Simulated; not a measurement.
Here is the system:

```
HF
1.0
    0.00000     1.74593     1.74593
    1.74593     0.00000     1.74593
    1.74593     1.74593     0.00000
F H
1 1
Direct
  0.00000   0.00000   0.00000
  0.50000   0.50000   0.50000
```

No spin polarisation.

Calculations: PBE, no spin-orbit coupling. Γ-centred 16×16×16 mesh, Fermi–Dirac width 0.05 eV.

**Question.** What is the computed space group?

**Answer.** Fm-3m (No. 225).

**Question.** Predict the gap character.

**Answer.** Direct at Γ.

Whether these cells are dynamically stable was not tested. The cell was made from NaF by this change: Na → H; the result is a hypothetical phase, not in the database extracts checked.
